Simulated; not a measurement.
## Worked sum: formation energy of Ba3LaB24 (P4/mmm) from the elements

This concerns the formation energy of Ba3LaB24 (P4/mmm) from the elements. Reaction: La (P6₃/mmc) + 24 B (R-3m) + 3 Ba (bcc) → Ba3LaB24 (P4/mmm). A negative value means that the right-hand side lies lower. The value is per atom of the solid.

Ba3LaB24 (P4/mmm), 28 atoms in the cell; this is a structure built by hand that this text hasn't matched to a measured one. Conventional cell: a = b = 4.2364 Å, c = 16.9555 Å, α = β = γ = 90.00°.

Method: PAW, neutral cells at 0 K with nuclei at rest, on structures from PBE. The program runs with its default PAW set. Larger cells are relaxed from a start prepared with the learned potential CHGNet, on a coarser mesh till forces fall under 0.03 eV/Å, which some starts already meet. A dispersion term (D3(BJ), or D4 for r2SCAN) was computed beside these levels and is taken off wherever the name lacks it. The runs are scalar-relativistic, without spin-orbit coupling.

Total energies of the cells in eV, at zero smearing width. They compare only within one column; the weights balance every element.

```json
[
 {"cell": "Ba3LaB24 (P4/mmm)", "atoms": "28", "weight": "+4", "PBE": "-27853.76655"},
 {"cell": "La (P6₃/mmc)", "atoms": "4", "weight": "−1", "PBE": "-25000.38286"},
 {"cell": "B (R-3m)", "atoms": "12", "weight": "−8", "PBE": "-1870.97243"},
 {"cell": "Ba (bcc)", "atoms": "1", "weight": "−12", "PBE": "-5949.53911"}
]
```

PBE: 4 × (-27853.76655) − (-25000.38286) − 8 × (-1870.97243) − 12 × (-5949.53911) = -52.435 eV; dividing by 112 atoms gives -0.47 eV/atom.

What follows from the PBE value: A formula unit of Ba3LaB24 has 28 atoms, so it forms with -0.4682 × 28 = -13.110 eV, or -1264.9 kJ/mol at 96.485 kJ/mol per eV.
